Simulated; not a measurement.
Band offsets of CdS less BeTe at a (110) junction, both in the zinc blende type (CdS held in this type, which need not be the stable form) on the lattice of CdS, plain interfaces, from a 7/7 superlattice relaxed at PBE. r2SCAN ran on that geometry too; HSE06 ran only on the two bulk crystals (BeTe strained to CdS) at their PBE geometries, on coarser meshes than PBE's for them.

Values marked by level come from PBE (plane waves to 420 eV, PAW); r2SCAN (plane waves to 500 eV, PAW); HSE06 (plane waves to 420 eV, PAW). Geometries and values that name no level are of the first. Scalar-relativistic, without spin–orbit coupling; with elements this heavy it can move edges by tenths of an eV. Its k-point mesh 6×4×1, Fermi–Dirac width 0.01 eV. HSE06 ran on meshes of its own (5×4×5); its edges and gaps are taken over the mesh and over extra points off it, mostly where PBE has its edges.

| level | valence offset (eV) | conduction offset (eV) | alignment |
|---|---|---|---|
| PBE | -1.12 | -1.94 | type III |
| r2SCAN | -1.23 | -1.95 | type II |
| HSE06 edges, PBE line-up | … | … | … |

**Question.** Some entries are withheld; supply them.

**Answer.** 
- HSE06 edges, PBE line-up, valence offset (eV): -1.31
- HSE06 edges, PBE line-up, conduction offset (eV): -1.81
- HSE06 edges, PBE line-up, alignment: type II

Against the last row, PBE's valence offset differs by +0.19 eV and its conduction offset by -0.13 eV (PBE less that row); the type changes from type III to type II.
